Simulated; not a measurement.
ZrAl₃ (I4/mmm, No. 139) was calculated with r²SCAN+rVV10 (PAW).

Run with plane-wave cutoff 560 eV, 20×20×20 k mesh, Fermi–Dirac smearing 0.05 eV, scalar-relativistic PAW data made under PBE.

Properties against volume:

Shape and atoms are relaxed at each volume.

| V (Å³/atom) | P (GPa) | c (Å) | a (Å) |
|---|---|---|---|
| 16.460 | 4.94 | 16.941 | 3.943 |
| 16.803 | 2.35 | 17.068 | 3.969 |
| 17.146 | 0.01 | 17.194 | 3.994 |
| 17.489 | -2.12 | 17.315 | 4.020 |
| 17.832 | -4.04 | 17.438 | 4.045 |

Note: the bulk modulus comes from volumes at which shape and atoms were relaxed.
